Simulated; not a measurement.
This input is the reference run, Ti₃MoB₄ (space group Pm, No. 6; a cell from a computed database, its experimental status unchecked), computed with PBEsol/PAW, scalar-relativistic without spin-orbit coupling:

Input:
```yaml
crystal:
  lattice:
    - [4.5096083518, 0, 0]
    - [0, 3.0353979391, 0]
    - [-0.0369491483, 0, 5.9823863055]
  atoms:
    - { symbol: Ti, position: [0.8749688688, 0.5, 0.8244732504] }
    - { symbol: Ti, position: [0.3796097078, 0, 0.6726631268] }
    - { symbol: Ti, position: [0.1187664531, 0, 0.1777710607] }
    - { symbol: B, position: [0.1032301196, 0.5, 0.470339614] }
    - { symbol: B, position: [0.3978223168, 0.5, 0.9709229424] }
    - { symbol: B, position: [0.8999030225, 0, 0.5305340544] }
    - { symbol: B, position: [0.6028736392, 0, 0.0316318635] }
    - { symbol: Mo, position: [0.6228158723, 0.5, 0.3216540877] }
basis: { ecutwfc: 420, ecutrho_ratio: 4, xc_grid: 2, fft_grid_basis: typed }
kpoints: { mp_grid: { grid: [10, 15, 8] } }
hamiltonian:
  xc: pbesol
  dispersion: none
  pseudopotentials: { kind: paw }
scf: { occupations: { method: fermi_dirac, width: 0.05 }, convergence: { dr2_threshold: 0.0000000008 } }
output: { forces: true, stress: true }
```

Write the input for this change: the cell is scaled by 1.0361 in all directions, atoms relaxed at fixed cell.


Input:
```yaml
crystal:
  lattice:
    - [4.6724052133, 0, 0]
    - [0, 3.1449758047, 0]
    - [-0.0382830126, 0, 6.1983504511]
  atoms:
    - { symbol: Ti, position: [0.8749688688, 0.5, 0.8244732504] }
    - { symbol: Ti, position: [0.3796097078, 0, 0.6726631268] }
    - { symbol: Ti, position: [0.1187664531, 0, 0.1777710607] }
    - { symbol: B, position: [0.1032301196, 0.5, 0.470339614] }
    - { symbol: B, position: [0.3978223168, 0.5, 0.9709229424] }
    - { symbol: B, position: [0.8999030225, 0, 0.5305340544] }
    - { symbol: B, position: [0.6028736392, 0, 0.0316318635] }
    - { symbol: Mo, position: [0.6228158723, 0.5, 0.3216540877] }
basis: { ecutwfc: 420, ecutrho_ratio: 4, xc_grid: 2, fft_grid_basis: typed }
kpoints: { mp_grid: { grid: [10, 15, 8] } }
hamiltonian:
  xc: pbesol
  dispersion: none
  pseudopotentials: { kind: paw }
scf: { occupations: { method: fermi_dirac, width: 0.05 }, convergence: { dr2_threshold: 0.0000000008 } }
relax: { f_tol: 0.005, max_steps: 50 }
output: { forces: true, stress: true }
checkpoint: { write: state.ck, write_every: 1000 }
```
This is the input that was run.

The cells carry an imposed strain or load. Stability against distortions was not tested. The final runs are not spin-polarised.
